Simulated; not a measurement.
## MgS: response to strain

The reference is MgS in the rock salt structure (space group Fm-3m, No. 225; a = 5.2297 Å). Axes: x, y, z lie along the cube axes.

Strains are applied to the cell and any free atomic positions relax; under biaxial strain the out-of-plane vector relaxes too.

The values are results of PBE, PAW, 420 eV (scalar-relativistic without spin-orbit coupling), not measurements.

Notes on the quantities. energy relative to the base: free energy F.

```csv
"biaxial strain, plane normal [111], relaxed out of plane (%)",energy relative to the base (meV/atom)
-2.5,12.1
-2.08,8.3
-1.67,?
-1.25,2.9
-0.83,1.3
-0.42,0.3
0,0.0
```

### Question
Fit ΔE = Aε² + Bε³ (ε in %) to the rows shown and predict the withheld row.

### Answer
Least squares on the printed values gives A = 1.81 and B = -0.052 meV/atom (largest residual 0.0 meV/atom); this predicts 5.3 meV/atom, and the run gives 5.3 meV/atom, in agreement.

Stability against distortions was not tested.
